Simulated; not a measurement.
Take C in the diamond structure (space group Fd-3m, No. 227; a = 3.5716 Å) as the base. Axes: x, y, z lie along the cube axes.

The values are results of PBE, PAW, 420 eV (no SOC), not measurements.

For the base:

- Volume per atom: 5.69 Å³
- Valley order: a point along ⟨100⟩, about 1.2 Å⁻¹ from Γ 4.13 eV
- Valence-band top at Γ: 0.00, 0.00, 0.00 eV

Now apply this change: compressive biaxial strain of 0.50 % in the plane normal to [001], as in epitaxy on a mismatched substrate; the out-of-plane cell vector and the atoms relax.

Problem. What does the calculation give for the volume per atom, valley order, valence-band top at Γ and energy relative to the base after the change?

Solution. The volume per atom falls by 0.05 Å³ (5.69 Å³ → 5.64 Å³); the valley order (the lowest conduction-band minima on the path, energy above the VBM, named in the base's zone) changes from a point along ⟨100⟩, about 1.2 Å⁻¹ from Γ 4.13 eV to a point along [100], about 1.3 Å⁻¹ from Γ 4.07 eV; a point along [001], about 1.2 Å⁻¹ from Γ 4.22 eV; the valence-band top at Γ (three highest levels, from the VBM) becomes 0.00, 0.00, -0.09 eV (base: 0.00, 0.00, 0.00 eV); the energy increases by 1.0 meV/atom.

The levels and masses belong to the bands next to the band gap. Stability against distortions was not tested.
